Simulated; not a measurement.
Step 1 of the relaxation of O vacancy in alpha Ga2O3, charge 0: positions (Å) and forces (eV/Å). The numbers are results of PBE, PAW (plane waves to 420 eV), not measurements. 2×2×2 Γ-centred k-points, no spin polarisation. The relaxation began from the geometry relaxed at the charge before, with small random moves.

```
119
Lattice="10.1157 0.0000 0.0000 -5.0578 8.7604 0.0000 0.0000 0.0000 13.6234" Properties=species:S:1:pos:R:3:forces:R:3 pbc="T T T"
Ga     0.0640    -0.0913     1.8751   -0.9463    0.5608    0.3639
Ga     0.0643    -0.0828     4.8945   -0.0581    0.8595   -0.2080
Ga     0.0030    -0.0079     8.7840    0.0754    0.1300   -0.1871
Ga     0.0001    -0.0028    11.6524    0.0490    0.0047    0.1633
Ga    -0.0111     2.9522     0.3024   -0.1463   -0.6482    0.4149
Ga     0.0148     3.0465     4.3215    0.1163   -1.3356   -0.3766
Ga     0.0021     2.9205     7.1638   -0.0210   -0.1811   -0.2465
Ga     0.0031     2.9115    11.0407    0.0058   -0.0108    0.0713
Ga     2.5063     1.5125     2.5850   -0.2140   -0.3960    0.0929
Ga     2.5389     1.4716     6.5097   -0.3448   -0.0713   -0.2528
Ga     2.5364     1.4552     9.3888   -0.0714   -0.0778   -0.0538
Ga     2.5348     1.4567    13.3047   -0.0223   -0.0899    0.2246
O     -1.7539     3.0493    10.2158   -0.0722   -0.0409   -0.0087
O     -0.7570     1.5883    12.4932   -0.0127    0.0010   -0.1287
O     -1.5530     2.9375     5.6479    0.0540   -0.2137    0.4809
O      1.4312     0.0387     3.4063    0.7564   -0.1439    0.0886
O      0.7702     1.3266    10.2114    0.0171   -0.0623    0.0429
O      0.7262     1.5925     5.6710    0.4542    0.0470    0.2120
O     -0.7700     4.2337    12.4896    0.0771    0.1556   -0.0546
O      1.7639     0.1367     7.9333   -0.0519   -0.1544    0.1631
O      0.9424     1.4294     1.1784    0.3199    0.7934   -0.3975
O      1.5307     2.9106    12.5063   -0.0075    0.1095   -0.1347
O      0.7953     4.2680     5.6964   -0.0242    0.0754    0.1003
O      3.2617     0.1289     1.1411   -0.0256   -0.0556   -0.1318
O      1.7686     2.7763     7.9419    0.0755    0.1666    0.1715
O      3.5308    -0.0029    10.2145   -0.0588   -0.0875    0.0213
O      1.7797     3.0904     3.4165   -0.1033    0.0605    0.0062
O      4.0602     1.4557     7.9419    0.1268   -0.0003    0.0481
O      3.2755     2.7817     1.1398    0.0740    0.0281   -0.1706
Ga    -2.5053     4.4080     1.9784   -0.3779   -0.3763   -0.0150
Ga    -2.5541     4.3695     4.8740    0.2040    0.2321   -0.3135
Ga    -2.5257     4.3729     8.7843   -0.0002   -0.0714   -0.1315
Ga    -2.5239     4.3820    11.6534   -0.1036   -0.2088    0.0875
Ga    -2.5142     7.2862     0.2722    0.0476    0.0971    0.1715
Ga    -2.5191     7.2944     4.2358    0.0482    0.1877   -0.0702
Ga    -2.5178     7.2968     7.1354   -0.0938    0.0190   -0.1803
Ga    -2.5298     7.2915    11.0351    0.0847    0.1154    0.0138
Ga     0.0083     5.8491     2.5625    0.1093    0.0580    0.1935
Ga     0.0067     5.8584     6.5171   -0.0313   -0.0807   -0.1743
Ga     0.0021     5.8364     9.3990    0.1243   -0.0090   -0.0702
Ga    -0.0005     5.8333    13.3094    0.1094    0.0379    0.0602
O     -3.2995     5.7203     3.4093    0.0789   -0.1867   -0.0365
O     -4.2882     7.4274    10.2208   -0.0537    0.0220   -0.0831
O     -3.2913     5.9682    12.4717   -0.0033   -0.0011   -0.0257
O     -4.0392     7.2579     5.6902    0.0113   -0.1288    0.0939
O     -0.9616     4.3742     3.4026   -0.5917    0.7933   -0.2448
O     -1.7531     5.7025    10.2109   -0.0805    0.0277    0.0556
O     -1.7493     5.9781     5.6731   -0.0304   -0.1029    0.0423
O     -3.2968     8.6242    12.4984   -0.0424   -0.0243   -0.1811
O     -0.7640     4.5086     7.9465   -0.0349    0.1255    0.1029
O     -1.5279     5.8327     1.1278    0.0276    0.2112   -0.1076
O     -0.9937     7.2900    12.4821    0.0104    0.0389   -0.0525
O     -1.7772     8.6274     5.6630    0.0645    0.0387    0.0105
O      0.7675     4.5125     1.1412    0.0219    0.1250   -0.1310
O     -0.7587     7.1721     7.9411    0.0442   -0.0575    0.1013
O      1.0042     4.3726    10.2173   -0.0523    0.0133    0.0296
O     -0.7738     7.4418     3.3943   -0.0558   -0.0916    0.0220
O      1.5334     5.8295     7.9472    0.0765    0.0835    0.0671
O      0.7606     7.1705     1.1392   -0.0458   -0.0667   -0.0952
Ga     5.0124    -0.0056     1.9565    0.1480    0.1086    0.1046
Ga     5.0585     0.0101     4.8481   -0.0120   -0.0824   -0.1832
Ga     5.0642    -0.0034     8.7684    0.0080    0.0878    0.0287
Ga     5.0628    -0.0074    11.6550   -0.0407    0.0580    0.0303
Ga     5.0467     2.9255     0.2993    0.1502   -0.1405    0.1469
Ga     5.0484     2.9205     4.2447   -0.0378   -0.1688   -0.1971
Ga     5.0711     2.9112     7.1229    0.0276   -0.0866   -0.0526
Ga     5.0559     2.9131    11.0314    0.0617   -0.0311    0.1530
Ga     7.4816     1.4826     2.5194    0.9972   -0.1662    0.0626
Ga     7.5957     1.4304     6.4815    0.0906    0.4693   -0.0577
Ga     7.5905     1.4505     9.3878    0.0172    0.1561   -0.1356
Ga     7.5886     1.4570    13.2624    0.0201    0.0775    0.4909
O      4.2697     1.3282     3.4015   -0.0990    0.0924    0.0231
O      3.2901     3.0445    10.2184    0.0527    0.0415    0.0013
O      4.3004     1.5897    12.4814   -0.1368   -0.0306   -0.0001
O      3.5224     2.9245     5.6726    0.1332    0.1159    0.1010
O      6.5701     0.0449     3.4142   -0.0703   -0.7704    0.2902
O      5.8260     1.3210    10.2157    0.0702   -0.0115   -0.1119
O      5.8231     1.5934     5.6680    0.0316    0.0487    0.2386
O      4.2889     4.2399    12.4840   -0.0511   -0.0102   -0.0300
O      6.8309     0.1330     7.9274   -0.0446   -0.0304    0.0955
O      6.0327     1.4419     1.1133   -0.2159    0.0854   -0.0974
O      6.5862     2.9202    12.4877    0.0612    0.0857   -0.1861
O      5.8319     4.2450     5.6802   -0.3229    0.0303    0.1605
O      8.3399     0.1658     1.1805    0.2290   -0.4562   -0.4940
O      6.8357     2.7874     7.9380   -0.0722   -0.0679    0.0785
O      8.5861    -0.0024    10.2223   -0.0004   -0.0274   -0.0658
O      6.7930     3.0294     3.3926   -0.1438    0.8362    0.3427
O      9.1298     1.4520     7.9376   -0.1633   -0.0704    0.1816
O      8.3331     2.8095     1.1592    0.2831   -0.0063   -0.4225
Ga     2.5250     4.3838     1.9560    0.0608    0.1152    0.1654
Ga     2.5579     4.4162     4.8500   -0.0835   -0.2058   -0.1356
Ga     2.5331     4.3713     8.7799   -0.0694   -0.0088   -0.0315
Ga     2.5286     4.3673    11.6591   -0.0531    0.0688    0.0964
Ga     2.5190     7.2996     0.3046    0.1275    0.2131    0.2318
Ga     2.5576     7.3128     4.2369   -0.3319    0.4977   -0.3463
Ga     2.5324     7.2927     7.1303   -0.0951   -0.0371   -0.1339
Ga     2.5338     7.2910    11.0365   -0.0044    0.0192    0.1676
Ga     5.0550     5.8311     2.5802   -0.0434   -0.1524   -0.0869
Ga     5.0591     5.8137     6.5335    0.0737    0.1177   -0.0812
Ga     5.0618     5.8372     9.3951    0.0017   -0.0609    0.0199
Ga     5.0600     5.8259    13.2962   -0.0333   -0.0077    0.1994
O      1.7715     5.7279     3.4128    0.0071    0.0673   -0.0404
O      0.7739     7.4362    10.2172   -0.0492   -0.1024   -0.1048
O      1.7634     5.9706    12.4865   -0.0164   -0.0759   -0.0166
O      1.0074     7.3103     5.6758    0.0987    0.0443    0.0797
O      4.0594     4.3837     3.4154    0.1262    0.1497   -0.0104
O      3.3023     5.7024    10.2243    0.0233   -0.0163   -0.1057
O      3.3143     6.0058     5.6680    0.0874   -0.0627    0.1035
O      1.7633     8.6230    12.4863   -0.0118   -0.0904   -0.1180
O      4.2908     4.5056     7.9510    0.0425    0.0158   -0.0395
O      3.5339     5.8477     1.1463   -0.1163   -0.0233   -0.1001
O      4.0624     7.3003    12.4945    0.0417    0.0091   -0.0321
O      3.3547     8.6725     5.6295   -0.4457   -0.4064    0.0518
O      5.8165     4.5024     1.1310    0.0985    0.1552    0.0651
O      4.2903     7.1732     7.9336    0.0922   -0.0701    0.1586
O      6.0520     4.3714    10.2179    0.0486    0.0709   -0.0382
O      4.3101     7.4927     3.3633   -0.2441   -0.3415    0.3194
O      6.5929     5.8312     7.9549    0.0065    0.0602    0.0442
O      5.8460     7.1296     1.1128    0.2046   -0.3222   -0.2311
```

The cell's energy here lies 0.98 eV above the relaxed end, reached after 11 steps.
